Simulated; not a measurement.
Defect migration in BeS (F-43m): interstitial H, charge state +1. The step: several atoms move together, H the farthest; the atom moves 1.75 Å along (-0.25, 0.00, -0.25) of the unit cell; the moving atom starts with neighbours Be at 1.85; S at 1.35 Å and ends with Be at 1.85; S at 1.35 Å. DFT values are from the program (plane-wave PAW, 420 eV unless said) in a cell of 64 host sites, spin-restricted, static, with no finite-size correction. The charge state is imposed; whether it is stable for some Fermi level was not computed. Sites that were not tried may lie lower. For the PBE band: the saddle point's order was not checked, and it lies on a symmetry element of the cell, where a band can be held.

| Level | Forward barrier (eV) | Cost of the band or of the saddle's single point |
|---|---|---|
| PBE, a 2×2×2 k-point mesh shifted by half a step, band relaxed | 0.36 | roughly 29 core-minutes |
| r2SCAN at 500 eV, a 2×2×2 k-point mesh shifted by half a step, same geometries | 0.40 | very roughly 2.2 core-minutes |

The program is an electronic-structure code.
